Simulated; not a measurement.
Consider ZrO$_{2}$ (space group P4_2/nmc, No. 137; a = 3.584 Å, c = 5.179 Å).

One thing is altered: cell and atoms relaxed at a pressure of 30 GPa.

Levels (PAW, earlier PAW set): PBEsol (420 eV, without spin-orbit coupling); r2SCAN (500 eV, no spin-orbit coupling).

The geometry is relaxed with PBEsol.

| Property | Value |
|---|---|
| PBEsol lowest conduction level above the VBM at special points | Γ 3.75 eV; X 4.27 eV; M 4.42 eV; Z 4.49 eV |
| PBEsol pressure | 30.00 GPa |
| PBEsol smallest direct gap | 3.83 eV |

With r2SCAN at the same geometry, the lowest conduction level above the VBM at special points changes from Γ 3.75 eV; X 4.27 eV; M 4.42 eV; Z 4.49 eV to Γ 4.38 eV; X 4.86 eV; M 5.04 eV; Z 5.12 eV; the pressure rises by 5.86 GPa (30.00 GPa → 35.86 GPa); the smallest direct gap increases by 0.63 eV to 4.46 eV.

Single points use the geometry relaxed with PBEsol. Their cutoffs differ, which shifts pressures a little. Load acts through the strain it causes; cell and atoms are relaxed under it. No phonon test of stability was made. No other phases were tried under pressure. This is not the structure that ZrO2 has at room temperature and ambient pressure.
